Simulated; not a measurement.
Consider the surface energy of the TaAs(001) slab, the mean of its two faces. Reaction: 4 TaAs (I4₁md) → cell A.

Cell A: a slab of TaAs (I4₁md) cut along (001), 8 atoms, square cell of 3.46 Å (12.0 Å²), symmetry Pmm2, 9.7 Å thick under 16 Å of vacuum, in-plane vectors held at the crystal's; planes from bottom to top: (Ta | As) × 4, its two faces unlike (dipole correction applied); all atoms within 0.5 Å of the crystal's sites, so no reconstruction; spin state with PBE: net moment 1.1 μB a cell, k-point mesh 9×9×1.
```xyz
8
Lattice="3.4621 0.0000 0.0000 0.0000 3.4621 0.0000 0.0000 0.0000 25.7783" Properties=species:S:1:pos:R:3 pbc="T T T"
Ta     1.7236     0.0218     8.1466
Ta     1.7245     1.7529    16.8111
Ta    -0.0069     1.7528    13.8454
Ta    -0.0069     0.0218    10.8989
As     1.7242     0.0218    14.8426
As    -0.0074     1.7528     8.8923
As     1.7241     1.7528    11.8822
As    -0.0066     0.0218    17.8633
```

Reference: TaAs (I4₁md), 4 atoms in the cell, a perfect crystal on lattice vectors that match the other cells', k-point mesh 9×9×5 on the run's own vectors.

All numbers come from an electronic-structure code, plane waves with PAW, the program's default PAW set, cutoff 420 eV. The structures are at rest with PBE, within the held lattices. Neutral cells; Fermi-Dirac smearing of at most 0.05 eV in the solids, energies taken to zero width. A dispersion term (D3(BJ), or D4 for r2SCAN) was computed beside these levels and is taken off wherever the name lacks it. Nuclei at rest; no vibrational terms. The structures are the rest points that the relaxations reached, not proven lowest. Spin-orbit coupling is left out. Spin states are those reached from the starting moments, not proven ground states. Values are for these cell sizes.

**Question.** Predict the value from PBE.

**Answer.** 2.09 J/m², for 4 TaAs (I4₁md) → cell A.
